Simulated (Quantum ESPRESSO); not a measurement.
**A self-consistent single point of KNbO₃ (P4mm, 5 atoms in the cell) with Quantum ESPRESSO**

Computed with PBE, GBRV 1.5 ultrasoft (PBE) pseudopotentials (plane waves; Quantum ESPRESSO).

The input file:

```fortran
&CONTROL
    calculation = 'scf'
    prefix = 'knbo3'
    outdir = './tmp'
    pseudo_dir = './'
    tprnfor = .true.
    tstress = .true.
/
&SYSTEM
    ibrav = 6
    celldm(1) = 7.5513455940
    celldm(3) = 1.016766766767
    nat = 5
    ntyp = 3
    ecutwfc = 40
    ecutrho = 320
    occupations = 'smearing'
    smearing = 'fermi-dirac'
    degauss = 0.0073499
/
&ELECTRONS
    conv_thr = 1.0e-11
    mixing_beta = 0.4
/
ATOMIC_SPECIES
Nb    92.9064  nb_pbe_v1.uspp.F.UPF
O     15.9990  o_pbe_v1.2.uspp.F.UPF
K     39.0983  k_pbe_v1.4.uspp.F.UPF
ATOMIC_POSITIONS {crystal}
Nb    0.5000000000    0.5000000000    0.5000000000
O     0.5000000000    0.5000000000    0.0440000000
K     0.0000000000    0.0000000000    0.0180000000
O     0.5000000000    0.0000000000    0.5400000000
O     0.0000000000    0.5000000000    0.5400000000
K_POINTS {automatic}
8 8 8  0 0 0
```

Output (repeated stretches shortened):

```
     G-vector sticks info
     --------------------
     sticks:   dense  smooth     PW     G-vecs:    dense   smooth      PW
     Sum        1457     725    221                42419    14995    2541

     bravais-lattice index     =            6
     lattice parameter (alat)  =       7.5513  a.u.
     unit-cell volume          =     437.8188 (a.u.)^3
     number of atoms/cell      =            5
     number of atomic types    =            3
     number of electrons       =        40.00
     number of Kohn-Sham states=           24
     kinetic-energy cutoff     =      40.0000  Ry
     charge density cutoff     =     320.0000  Ry
     scf convergence threshold =      1.0E-11
     mixing beta               =       0.4000
     number of iterations used =            8  plain     mixing
     Exchange-correlation=  SLA  PW   PBX  PBC
                           (   1   4   3   4   0   0   0)

     crystal axes: (cart. coord. in units of alat)
               a(1) = (   1.000000   0.000000   0.000000 )
               a(2) = (   0.000000   1.000000   0.000000 )
               a(3) = (   0.000000   0.000000   1.016767 )

     reciprocal axes: (cart. coord. in units 2 pi/alat)
               b(1) = (  1.000000  0.000000  0.000000 )
               b(2) = (  0.000000  1.000000  0.000000 )
               b(3) = (  0.000000  0.000000  0.983510 )

     ./nb_pbe_v1.uspp.F.UPF
     Pseudo is Ultrasoft + core correction, Zval = 13.0
     Using radial grid of  887 points,  6 beta functions with:
     Q(r) pseudized with  6 coefficients,  rinner =    1.000   1.000   1.000
                                                       1.000   1.000

     ./o_pbe_v1.2.uspp.F.UPF
     Pseudo is Ultrasoft + core correction, Zval =  6.0
     Using radial grid of  737 points,  5 beta functions with:
     Q(r) pseudized with  8 coefficients,  rinner =    0.900   0.900   0.900
                                                       0.900   0.900

     ./k_pbe_v1.4.uspp.F.UPF
     Pseudo is Ultrasoft + core correction, Zval =  9.0
     Using radial grid of  841 points,  6 beta functions with:
     Q(r) pseudized with  6 coefficients,  rinner =    1.500   1.500   1.500
                                                       1.500   1.500

     atomic species   valence    mass     pseudopotential
     Nb               13.00    92.90640     Nb( 1.00)
     O                 6.00    15.99900     O ( 1.00)
     K                 9.00    39.09830     K ( 1.00)

      8 Sym. Ops. (no inversion) found

   Cartesian axes

     site n.     atom                  positions (alat units)
         1        Nb     tau(   1) = (   0.5000000   0.5000000   0.5083834  )
         2        O      tau(   2) = (   0.5000000   0.5000000   0.0447377  )
         3        K      tau(   3) = (   0.0000000   0.0000000   0.0183018  )
         4        O      tau(   4) = (   0.5000000   0.0000000   0.5490541  )
         5        O      tau(   5) = (   0.0000000   0.5000000   0.5490541  )

     number of k points=    75  Fermi-Dirac smearing, width (Ry)=  0.0073
                       cart. coord. in units 2pi/alat
        k(    1) = (   0.0000000   0.0000000   0.0000000), wk =   0.0039062
        k(    2) = (   0.0000000   0.0000000   0.1229387), wk =   0.0078125
        k(    3) = (   0.0000000   0.0000000   0.2458774), wk =   0.0078125
   [... 72 lines left out ...]

     Dense  grid:    42419 G-vectors     FFT dimensions: (  45,  45,  45)

     Smooth grid:    14995 G-vectors     FFT dimensions: (  32,  32,  32)

     Initial potential from superposition of free atoms

     starting charge      39.4938, renormalised to      40.0000

     Self-consistent Calculation

     iteration #  1     ecut=    40.00 Ry     beta= 0.40
     Davidson diagonalization with overlap
     ethr =  1.00E-02,  avg # of iterations =  2.3

     total energy              =    -271.57788345 Ry
     estimated scf accuracy    <       2.43849903 Ry

     iteration #  2     ecut=    40.00 Ry     beta= 0.40
     Davidson diagonalization with overlap
     ethr =  6.10E-03,  avg # of iterations =  2.9

     total energy              =    -272.21410775 Ry
     estimated scf accuracy    <       0.47497628 Ry

     iteration #  3     ecut=    40.00 Ry     beta= 0.40
     Davidson diagonalization with overlap
     ethr =  1.19E-03,  avg # of iterations =  2.6

     total energy              =    -272.30091705 Ry
     estimated scf accuracy    <       0.02727486 Ry

   [... 11 blocks of this kind left out ...]

     iteration # 15     ecut=    40.00 Ry     beta= 0.40
     Davidson diagonalization with overlap
     ethr =  1.00E-13,  avg # of iterations =  4.0

     total energy              =    -272.31093487 Ry
     estimated scf accuracy    <          1.5E-11 Ry

     iteration # 16     ecut=    40.00 Ry     beta= 0.40
     Davidson diagonalization with overlap
     ethr =  1.00E-13,  avg # of iterations =  2.0

     End of self-consistent calculation

          k = 0.0000 0.0000 0.0000 (  1871 PWs)   bands (ev):

   -46.4896 -22.6865 -22.5556 -22.5556 -19.0515  -8.7658  -8.3292  -8.2900
    -2.5841  -2.5820  -2.5820   6.0947   6.1127   6.1127   6.7862   6.7862
     7.2284   7.3335   7.5540   7.5540   9.9965  10.6528  10.6528  13.8847

          k = 0.0000 0.0000 0.1229 (  1863 PWs)   bands (ev):

   -46.4894 -22.7031 -22.5550 -22.5550 -19.0480  -8.7250  -8.2872  -8.2613
    -2.5777  -2.5777  -2.5626   5.6738   6.0236   6.0236   6.6705   6.6705
     7.0771   7.1649   7.5684   7.5684  10.0115  10.9572  10.9572  13.8886

   [... 73 blocks of this kind left out ...]

     the Fermi energy is     9.2716 ev

!    total energy              =    -272.31093487 Ry
     estimated scf accuracy    <          2.0E-12 Ry
     smearing contrib. (-TS)   =      -0.00000220 Ry
     internal energy E=F+TS    =    -272.31093267 Ry

     The total energy is F=E-TS. E is the sum of the following terms:
     one-electron contribution =     -76.09860361 Ry
     hartree contribution      =      58.73078068 Ry
     xc contribution           =     -49.50421020 Ry
     ewald contribution        =    -205.43889954 Ry

     convergence has been achieved in  16 iterations

     Forces acting on atoms (cartesian axes, Ry/au):

     atom    1 type  1   force =     0.00000000    0.00000000    0.00745383
     atom    2 type  2   force =     0.00000000    0.00000000   -0.00570715
     atom    3 type  3   force =     0.00000000    0.00000000   -0.00086923
     atom    4 type  2   force =     0.00000000    0.00000000   -0.00043872
     atom    5 type  2   force =     0.00000000    0.00000000   -0.00043872

     Total force =     0.009448     Total SCF correction =     0.000005

          total   stress  (Ry/bohr**3)                   (kbar)     P=       28.17
   0.00012923   0.00000000   0.00000000           19.01        0.00        0.00
   0.00000000   0.00012923   0.00000000            0.00       19.01        0.00
   0.00000000   0.00000000   0.00031609            0.00        0.00       46.50

   JOB DONE.
```

The run converged in 16 iterations.

The starting cell comes from a database of published, mostly measured structures (it also holds non-ambient and calculated ones), without a prior relaxation at this level.

Cost on one core of a shared machine: roughly 50 s.
